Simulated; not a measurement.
RuAl (CsCl type, B2, reached by relaxing a tetragonal CuAu-type start): equilibrium volume per atom by level of theory

No measured value is used here.

```json
[
 {"level (code)": "PBE", "value (Å³/atom)": "13.56"},
 {"level (code)": "PBEsol", "value (Å³/atom)": "13.19"},
 {"level (code)": "PBE-D3(BJ)", "value (Å³/atom)": "13.15"},
 {"level (code)": "r²SCAN", "value (Å³/atom)": "13.27"}
]
```

The program's density-functional and Hartree–Fock values are scalar-relativistic unless marked +SOC, with PAW data made under PBE.

The start was made by putting Ru and Al into the CuAu prototype (P4/mmm). At every level the cell relaxed to nearly equal a and c (PBE: 3.006 and 3.003 Å), with one element at the corners and the other at the body centre. This is, but for a tiny leftover distortion, the cubic CsCl structure, the known phase of RuAl.

The program is a first-principles code.
